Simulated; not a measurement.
Structures of equal composition on the (000-1) surface of wurtzite GaN (N plane on top): 2x2 Si adatom at H3; 2x2 Si adatom at T4. The slabs share one bottom face, and each structure is named by its start. These are constructed structures in small cells; real faces may alloy, dewet or reconstruct in larger ones, and not all known structures of the face are among them. Slabs of about 14 Å, Fermi-Dirac smearing of 0.025 eV. Bottom of the slabs: H caps. Relaxed from the named starts with such symmetry as they have, on meshes of like density; energies extrapolated to zero smearing; spin only where a row says so; no spin-orbit coupling, no U. Brackets mark spin-polarised runs, whose order is one that fits the cell. Where a second, spin-polarised start was run, the lower counts.

Method: PBE (plane waves to 420 eV, PAW).

Problem. Order them by energy per 1x1 cell (lowest first) at the level PBE.

Solution. 2x2 Si adatom at H3 (0.000 eV [spin, 1.0 μB a cell], gap 0.56 eV on the mesh), 2x2 Si adatom at T4 (0.204 eV (3 N–Si bonds formed) [spin, 1.0 μB a cell], gap 0.62 eV on the mesh)
